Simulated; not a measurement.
The reference is NbN (space group P6_3/mmc, No. 194; a = 2.9634 Å, c = 11.1551 Å). Axes: x lies along a and z along c of the hexagonal cell.

Calculations: Kohn–Sham DFT with the PBEsol functional, run with PAW and 420 eV plane waves, scalar-relativistic without spin-orbit coupling.

Strains are applied to the cell and any free atomic positions relax; under stress the whole cell relaxes.

One change was made to it. Results:

| quantity | base | after |
|---|---|---|
| energy relative to the base (free energy F) | 0 meV/atom | 0.0 meV/atom |
| volume per atom | 10.60 Å³ | 10.61 Å³ |
| band gap | zero | zero |

**Question.** Name the change that was made.
(A) strain tensor (xx, yy, zz, yz, xz, xy) = (−0.58, −0.13, −0.23, +1.14, −0.08, +1.28) %
(B) uniaxial stress, 0.5 GPa tension along z
(C) uniaxial strain ε_yy = −5.48 %

**Answer.** B, uniaxial stress, 0.5 GPa tension along z. For comparison, the energy relative to the base in the other runs: uniaxial strain ε_yy = −5.48 % gives +51 meV/atom; strain tensor (xx, yy, zz, yz, xz, xy) = (−0.58, −0.13, −0.23, +1.14, −0.08, +1.28) % gives +7.6 meV/atom.

Without a gap, meshes like the base's 18×18×5 leave anisotropic stresses uncertain by several tenths of a GPa, and small strain energies with them. Beyond what the load breaks, stability against distortions was not tested. The final runs are not spin-polarised.
